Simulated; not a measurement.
# Carrier properties of GaSb under load (space group Imm2)

Consider the following.

```yaml
crystal:
  lattice:
    - [0.03555, 3.05530, 2.98927]
    - [3.05530, 0.03555, 2.98927]
    - [3.09085, 3.09085, 0.00000]
  atoms:
    - { symbol: Ga, position: [0.00185, 0.00185, 0.99815] }
    - { symbol: Sb, position: [0.24815, 0.24815, 0.25185] }
```

All values below come from r2SCAN with spin-orbit coupling, rigid bands (plane waves, PAW). Condition of this run: biaxial stress in (110) of 1.8 GPa (compression positive) (the target of the relaxation). How the cell was made: cell and atoms relaxed with PBEsol, then loaded as said.

```
Item                                                                                                                                                                 Result
---------------------------------------------------------------------------------------------------------------------------------------  ----------------------------------
band gap                                                                                                                                                            0.33 eV
electron conductivity mass (300 K, dilute)                                                                                               0.136 (x), 0.136 (y), 0.152 (z) mₑ
hole conductivity mass (300 K, dilute)                                                                                                   0.184 (x), 0.184 (y), 0.153 (z) mₑ
effective density of states N_c (300 K)                                                                                                                         6.5e18 cm⁻³
effective density of states N_v (300 K)                                                                                                                         1.7e18 cm⁻³
density-of-states mass, electrons                                                                                                                                   0.41 mₑ
density-of-states mass, holes                                                                                                                                      0.163 mₑ
Seebeck coefficient, n-type 1e19 cm⁻³, 300 K                                                                                                                      -187 μV/K
best n-type power factor at 300 K for τ = 10 fs (best of x, y and z; densities from 1e16 to 1e21 cm⁻³ tried, whether or not they can be reached)        14.9 μW/(cm·K²) at 3e20 cm⁻³
Seebeck coefficient, p-type 1e19 cm⁻³, 300 K                                                                                                                       148 μV/K
```

Rigid bands; masses and Seebeck coefficients take one relaxation time τ for all states and one kind of carrier; polarons and phonon drag are left out. The axes x, y and z are Cartesian, along the cubic axes of the unloaded crystal. Under this load x and y are not principal axes: the conductivity tensor has a large xy term, so electrons are lighter along [110] than along [1-10], and holes the other way round, which the equal x and y masses don't show. Geometry: cell and atoms relaxed with PBEsol.
